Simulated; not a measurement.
# Point defect O interstitial in bcc W

Calculation: PBE, PAW (plane waves to 420 eV). Cell and caveats: 54-site cell; 4×4×4 shifted k-points; start: octahedral site; no spin–orbit coupling; not converged in cell size; the relaxation kept the symmetry of the starting site.

Neighbours after relaxation, in Å: of the O atom: W 1.91, W 1.91, W 2.31, W 2.31, W 2.31, W 2.31.

Formation energies E_f are those of the neutral cell. Chemical conditions: host crystal and elements as references (Δμ(O) = 0.00 eV; O taken from its element, since no compound that bounds it was computed at this level; only phases computed here count, gases as isolated molecules at 0 K). Reference phases: O: O2 molecule in a box.

The name describes the start; the neighbours show where the added atom ended.

```tsv
charge	moment (μB)	point group	largest move off a lattice site (Å)	E_f, host crystal and elements as references (eV)
0	not spin-polarised	D4h	0.32	1.18
```

Point groups are those of the whole cell at tolerances of 0.03 and 0.1 Å ("near" where only the looser one holds); none is given for unsettled states.

Not the lowest form: with the O atom on the tetrahedral site (four W nearest), the same cell ended lower, at E_f = 0.79 eV for charge 0.
